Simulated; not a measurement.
Start of a relaxation of zinc blende GaSb, (110) cell, strained to InSb (held in plane at the lattice of InSb) (the substrate's cell is 0.3 % off cubic on its mesh, so the two in-plane strains differ):

```xyz
4
Lattice="4.6965 0.0000 0.0000 0.0000 6.6248 0.0000 0.0000 0.0000 4.2027" Properties=species:S:1:pos:R:3 pbc="T T T"
Ga     0.0000     0.0000     0.0000
Sb     2.3482     1.6562     0.0000
Ga     2.3482     3.3124     2.1014
Sb     0.0000     4.9686     2.1014
```

Level of theory: PBE (plane waves to 420 eV, PAW). No spin–orbit coupling. Its k-point mesh 7×5×8, Fermi–Dirac width 0.01 eV.

Held fixed: cell quantities a, b, angles; free forces relaxed under 0.01 eV/Å.

Q: What does it relax into, and how much energy is released?

A: The energy falls by 0.046 eV, and the end has space group Imm2, which the start had and the run cannot lower.

```xyz
4
Lattice="4.6965 0.0000 0.0000 0.0000 6.6248 0.0000 0.0000 0.0000 4.2599" Properties=species:S:1:pos:R:3 pbc="T T T"
Ga     0.0000     0.0384     0.0000
Sb     2.3482     1.6178     0.0000
Ga     2.3482     3.3508     2.1299
Sb     0.0000     4.9302     2.1299
```
